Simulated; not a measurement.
**How far PBE and r2SCAN part for HfN, uniaxial stress, 0.5 GPa tension along x**

Base system: HfN in the rock salt structure (space group Fm-3m, No. 225; a = 4.548 Å; relaxed with 0.1 eV smearing). Axes: x, y, z lie along the cube axes.

(Cell as relaxed with PBE.)

Levels (PAW, earlier PAW set): PBE (420 eV, spin-orbit coupling left out); r2SCAN (500 eV, no spin-orbit coupling).

Each level relaxes its own structure.

| base | PBE | r2SCAN |
|---|---|---|
| volume per atom | 11.76 Å³ | 11.59 Å³ |
| lattice parameter a | 4.548 Å | 4.526 Å |
| band gap | zero | zero |

Now apply this change: uniaxial stress, 0.5 GPa tension along x; all other stress components relax to zero.

```csv
quantity,PBE,r2SCAN
energy relative to the base (free energy F),0.0 meV/atom,0.0 meV/atom
"strain response (xx, yy, zz)","(+0.09, −0.02, −0.02) %",?
shortest interatomic distance,2.274 Å,2.263 Å
```

Question: What strain response does r2SCAN give?

Answer: 
- strain response (xx, yy, zz), r2SCAN: (+0.09, −0.02, −0.02) %

PBE's shortest interatomic distance lies 0.011 Å above r2SCAN's (0.5 %); the two agree on the energy relative to the base and strain response. Neither level is exact; r2SCAN is the comparison here, not a measurement.

Beyond what the load breaks, stability against distortions was not tested. All final runs are without spin polarisation. An odd electron count without spin: HfN.
